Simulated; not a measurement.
Input for PbZrO3/SrSnO3 cubic perovskite (001) superlattice Pb4Sn3Sr4Zr5O24 on SrSnO3, with like interfaces (PbZrO3 and SrSnO3 held in this type, which need not be the stable form; untilted and non-polar, as the cell's symmetry holds it, where a distortion can lie lower):

Input:
```yaml
crystal:
  lattice:
    - [4.106953475, 0.0, 0.0]
    - [0.0, 4.106953475, 0.0]
    - [0.0, 0.0, 33.54361745]
  atoms:
    - { symbol: Pb, position: [0.0, 0.0, 0.063497] }
    - { symbol: O, position: [0.5, 0.5, 0.063497] }
    - { symbol: Zr, position: [0.5, 0.5, 0.1269941] }
    - { symbol: O, position: [0.5, 0.0, 0.1269941] }
    - { symbol: O, position: [0.0, 0.5, 0.1269941] }
    - { symbol: Pb, position: [0.0, 0.0, 0.1904911] }
    - { symbol: O, position: [0.5, 0.5, 0.1904911] }
    - { symbol: Zr, position: [0.5, 0.5, 0.2539881] }
    - { symbol: O, position: [0.5, 0.0, 0.2539881] }
    - { symbol: O, position: [0.0, 0.5, 0.2539881] }
    - { symbol: Pb, position: [0.0, 0.0, 0.3174851] }
    - { symbol: O, position: [0.5, 0.5, 0.3174851] }
    - { symbol: Zr, position: [0.5, 0.5, 0.3809822] }
    - { symbol: O, position: [0.5, 0.0, 0.3809822] }
    - { symbol: O, position: [0.0, 0.5, 0.3809822] }
    - { symbol: Pb, position: [0.0, 0.0, 0.4444792] }
    - { symbol: O, position: [0.5, 0.5, 0.4444792] }
    - { symbol: Zr, position: [0.5, 0.5, 0.5079762] }
    - { symbol: O, position: [0.5, 0.0, 0.5079762] }
    - { symbol: O, position: [0.0, 0.5, 0.5079762] }
    - { symbol: Sr, position: [0.0, 0.0, 0.5703338] }
    - { symbol: O, position: [0.5, 0.5, 0.5703338] }
    - { symbol: Sn, position: [0.5, 0.5, 0.6315519] }
    - { symbol: O, position: [0.5, 0.0, 0.6315519] }
    - { symbol: O, position: [0.0, 0.5, 0.6315519] }
    - { symbol: Sr, position: [0.0, 0.0, 0.69277] }
    - { symbol: O, position: [0.5, 0.5, 0.69277] }
    - { symbol: Sn, position: [0.5, 0.5, 0.7539881] }
    - { symbol: O, position: [0.5, 0.0, 0.7539881] }
    - { symbol: O, position: [0.0, 0.5, 0.7539881] }
    - { symbol: Sr, position: [0.0, 0.0, 0.8152062] }
    - { symbol: O, position: [0.5, 0.5, 0.8152062] }
    - { symbol: Sn, position: [0.5, 0.5, 0.8764243] }
    - { symbol: O, position: [0.5, 0.0, 0.8764243] }
    - { symbol: O, position: [0.0, 0.5, 0.8764243] }
    - { symbol: Sr, position: [0.0, 0.0, 0.9376424] }
    - { symbol: O, position: [0.5, 0.5, 0.9376424] }
    - { symbol: Zr, position: [0.5, 0.5, 0.0] }
    - { symbol: O, position: [0.5, 0.0, 0.0] }
    - { symbol: O, position: [0.0, 0.5, 0.0] }
basis:
  ecutwfc: 420
  ecutrho_ratio: 4
  xc_grid: 2
kpoints:
  mp_grid: { grid: [6, 6, 1] }
hamiltonian:
  xc: pbe
  dispersion: none
  pseudopotentials: { kind: paw }
scf:
  n_extra_bands: 24
  occupations: { method: fermi_dirac, width: 0.01 }
output:
  forces: true
  stress: true
  eigenstates:
    kpoints:
      - [0, 0, 0]
      - [0, 0, 0.5]
      - [0.5, 0.5, 0]
      - [0.5, 0, 0]
      - [0, 0.5, 0]
    e_range: [-4.0, 6.0]
    localisation: true
relax:
  f_tol: 0.02
  max_steps: 60
  cell: { fix: [a, b, angles], stress_tol: 0.08 }
```

These are PBE (plane waves to 420 eV, PAW) values and carry that method's errors. Spin–orbit coupling is left out. Its k-point mesh 6×6×1, Fermi–Dirac width 0.01 eV.

Problem. Write the closing report of this run, without the band table and long remarks, to eight decimals at most.

Solution. 
```
SCF converged after 6 iterations
Free energy (F): -114450.296854 eV
Harris-Foulkes:  -114450.296854 eV  (|F-HF|=1.46e-11)
Internal energy: -114450.296854 eV  (E = F + TS)
E sigma→0 (E₀):  -114450.296854 eV
Fermi energy:    10.341102 eV
--- Per-component energies (eV) ---
  E_band       = -992.005306
  E_kinetic    = 8587.864366
  E_local      = -19726.061318  (includes V_loc(G=0)·N_el)
  E_nonlocal   = 3648.048503
  E_hartree    = 7522.139748
  E_xc         = -5317.597809
  E_vxc        = -4700.933408  (∫ρ·V_xc dr)
  E_paw        = -83387.130313  (= ΣΔE_a)
  E_vpaw       = -3845.262407  (= ΣTr[D̂ρ^β])
  E_aug_tail   = 0.059524  (compensation charges beyond the density's cutoff)
  E_ewald      = -25777.619554
  E_smearing   = 0.000000  (= −TS)
  E_closure    = 0.000000  (closes the sum)
  Σ components = -114450.296854   (vs F -114450.296854, Δ=0.00e0)
--- Forces (eV/Å), atoms counted from 1 ---
  atom   1  Pb     0.00000000     0.00000000    -0.00409937
  atom   2  O      0.00000000     0.00000000    -0.00653919
  atom   3  Zr     0.00000000     0.00000000     0.01347785
  atom   4  O      0.00000000     0.00000000     0.00158883
  atom   5  O      0.00000000     0.00000000     0.00158883
  atom   6  Pb    0.00000000     0.00000000    -0.00148317
  atom   7  O      0.00000000     0.00000000    -0.00895263
  atom   8  Zr    0.00000000    0.00000000     0.00000000
  atom   9  O      0.00000000    0.00000000     0.00000000
  atom  10  O     0.00000000     0.00000000     0.00000000
  atom  11  Pb    0.00000000     0.00000000     0.00148317
  atom  12  O      0.00000000     0.00000000     0.00895263
  atom  13  Zr     0.00000000     0.00000000    -0.01347785
  atom  14  O      0.00000000     0.00000000    -0.00158883
  atom  15  O      0.00000000     0.00000000    -0.00158883
  atom  16  Pb     0.00000000     0.00000000     0.00409937
  atom  17  O      0.00000000     0.00000000     0.00653919
  atom  18  Zr     0.00000000     0.00000000    -0.00843458
  atom  19  O      0.00000000     0.00000000    -0.00107599
  atom  20  O      0.00000000     0.00000000    -0.00107599
  atom  21  Sr     0.00000000     0.00000000    -0.00108688
  atom  22  O      0.00000000     0.00000000    -0.00029452
  atom  23  Sn     0.00000000     0.00000000     0.00596498
  atom  24  O      0.00000000     0.00000000     0.00074960
  atom  25  O     0.00000000     0.00000000     0.00074960
  atom  26  Sr    0.00000000     0.00000000    -0.00072965
  atom  27  O      0.00000000     0.00000000    -0.00216294
  atom  28  Sn    0.00000000     0.00000000     0.00000000
  atom  29  O      0.00000000     0.00000000     0.00000000
  atom  30  O     0.00000000     0.00000000     0.00000000
  atom  31  Sr    0.00000000     0.00000000     0.00072965
  atom  32  O      0.00000000     0.00000000     0.00216294
  atom  33  Sn     0.00000000     0.00000000    -0.00596498
  atom  34  O      0.00000000     0.00000000    -0.00074960
  atom  35  O     0.00000000     0.00000000    -0.00074960
  atom  36  Sr     0.00000000     0.00000000     0.00108688
  atom  37  O      0.00000000     0.00000000     0.00029452
  atom  38  Zr     0.00000000     0.00000000     0.00843458
  atom  39  O      0.00000000     0.00000000     0.00107599
  atom  40  O      0.00000000     0.00000000     0.00107599
  max |Σ_I F_I| component: 4.04e-28 eV/Å
--- Stress (GPa, compression-positive) ---
        4.382068       0.000000       0.000000
        0.000000       4.382068       0.000000
        0.000000       0.000000      -0.026202
  P = ⅓ Tr σ = 2.9126 GPa (29.126 kbar)
--- Relaxed structure (4 steps of the walk, 3 accepted, 1 SCFs on fresh bases) ---
  F+E_penalty+E_count = -114450.29685385 eV   max|allowed force component| = 1.348e-2 eV/Å   (the final SCF, on the basis selected at the relaxed cell)
  cell:  # Å, volume = 564.1683 Å³
    - [4.10695348, 0.0, 0.0]
    - [0.0, 4.10695348, 0.0]
    - [0.0, 0.0, 33.44791903]
  atoms:
    - { symbol: Pb, position: [0.0, 0.0, 0.06360508] }
    - { symbol: O, position: [0.50000000, 0.50000000, 0.06391858] }
    - { symbol: Zr, position: [0.50000000, 0.50000000, 0.12730934] }
    - { symbol: O, position: [0.50000000, 0.0, 0.12723527] }
    - { symbol: O, position: [0.0, 0.50000000, 0.12723527] }
    - { symbol: Pb, position: [0.0, 0.0, 0.19059188] }
    - { symbol: O, position: [0.50000000, 0.50000000, 0.19063675] }
    - { symbol: Zr, position: [0.50000000, 0.50000000, 0.25398811] }
    - { symbol: O, position: [0.50000000, 0.0, 0.25398811] }
    - { symbol: O, position: [0.0, 0.50000000, 0.25398811] }
    - { symbol: Pb, position: [0.0, 0.0, 0.31738434] }
    - { symbol: O, position: [0.50000000, 0.50000000, 0.31733946] }
    - { symbol: Zr, position: [0.50000000, 0.50000000, 0.38066687] }
    - { symbol: O, position: [0.50000000, 0.0, 0.38074094] }
    - { symbol: O, position: [0.0, 0.50000000, 0.38074094] }
    - { symbol: Pb, position: [0.0, 0.0, 0.44437113] }
    - { symbol: O, position: [0.50000000, 0.50000000, 0.44405764] }
    - { symbol: Zr, position: [0.50000000, 0.50000000, 0.50718903] }
    - { symbol: O, position: [0.50000000, 0.0, 0.50847691] }
    - { symbol: O, position: [0.0, 0.50000000, 0.50847691] }
    - { symbol: Sr, position: [0.0, 0.0, 0.57065937] }
    - { symbol: O, position: [0.50000000, 0.50000000, 0.56992910] }
    - { symbol: Sn, position: [0.50000000, 0.50000000, 0.63114493] }
    - { symbol: O, position: [0.50000000, 0.0, 0.63100597] }
    - { symbol: O, position: [0.0, 0.50000000, 0.63100597] }
    - { symbol: Sr, position: [0.0, 0.0, 0.69267376] }
    - { symbol: O, position: [0.50000000, 0.50000000, 0.69259949] }
    - { symbol: Sn, position: [0.50000000, 0.50000000, 0.75398811] }
    - { symbol: O, position: [0.50000000, 0.0, 0.75398811] }
    - { symbol: O, position: [0.0, 0.50000000, 0.75398811] }
    - { symbol: Sr, position: [0.0, 0.0, 0.81530245] }
    - { symbol: O, position: [0.50000000, 0.50000000, 0.81537673] }
    - { symbol: Sn, position: [0.50000000, 0.50000000, 0.87683128] }
    - { symbol: O, position: [0.50000000, 0.0, 0.87697024] }
    - { symbol: O, position: [0.0, 0.50000000, 0.87697024] }
    - { symbol: Sr, position: [0.0, 0.0, 0.93731684] }
    - { symbol: O, position: [0.50000000, 0.50000000, 0.93804711] }
    - { symbol: Zr, position: [0.50000000, 0.50000000, 0.00078719] }
    - { symbol: O, position: [0.50000000, 0.0, -0.00050070] }
    - { symbol: O, position: [0.0, 0.50000000, -0.00050070] }
```

Cost: around 10 core-minutes (rough).
